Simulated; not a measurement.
**Step by step: formation energy of GaS (P6₃/mmc) from the elements**

Consider the formation energy of GaS (P6₃/mmc) from the elements. Reaction: S (Fddd) + Ga (Cmce) → GaS (P6₃/mmc). Negative: the products are lower in energy. The value is per atom of the solid.

GaS (P6₃/mmc), 8 atoms in the cell. Conventional cell: a = 3.591 Å, b = 3.591 Å, c = 15.450 Å, α = 90.00°, β = 90.00°, γ = 120.00°.

Method: PAW, neutral cells at 0 K with nuclei at rest, on structures from PBE+D3(BJ). The program runs with its PAW set soft_1. Larger cells are relaxed from a start prepared with the learned potential CHGNet, on a coarser mesh till forces fall under 0.03 eV/Å, which some starts already meet.

Total energies of the cells in eV, at zero smearing width. They compare only within one column; the weights balance every element.

```csv
cell,atoms,weight,PBE+D3(BJ)
GaS (P6₃/mmc),8,+8,-18747.68000
S (Fddd),32,−1,-28872.18946
Ga (Cmce),4,−8,-15133.27205
```

PBE+D3(BJ): 8 × (-18747.68000) − (-28872.18946) − 8 × (-15133.27205) = -43.074 eV; dividing by 64 atoms gives -0.67 eV/atom.

What follows from the PBE+D3(BJ) value: A formula unit of GaS has 2 atoms, so it forms with -0.6730 × 2 = -1.346 eV, or -129.9 kJ/mol at 96.485 kJ/mol per eV.
